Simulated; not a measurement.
**Li on the 1x1 (0001) surface of hcp Ru, one in a 1x1 cell, started at the site 'hollow Ru-Ru-Ru'**

Method: PBE (plane waves to 420 eV, PAW).

Slab: 5 atoms, 6.3 Å thick at the start under the adsorbate (thin: gaps and levels are the slab's own); k 12x12x1, smearing 0.1 eV, dipole-corrected; 2 atoms held, the rest relaxed; symmetry of the start imposed; no spin, no spin-orbit, no U, no dispersion correction. At the end it is bonded to 3 Ru. In PBE it is, or lies within 0.03 eV of, the lowest of the starts that converged.

The adsorption energy against an atom of bcc Li is -0.52 eV. The work function of the top face is 3.64 eV, the change of the work function is -1.36 eV and the change of the step from the bottom to the top vacuum level, against the clean slab is -1.40 eV. The energy released by relaxation is 0.036 eV. The height of the binding atom over the mean of the host atoms within 0.3 Å of the top one comes out as 2.169 Å, the distance from the binding atom to the nearest Ru of each of the top three layers, from the top down, is 2.68 Å, 4.56 Å and 6.61 Å, and the largest move of a host atom is 0.02 Å. The cost is about 30 core-seconds (a rough figure).

A negative adsorption energy means that the adsorbate is more stable on the surface than in its reference.
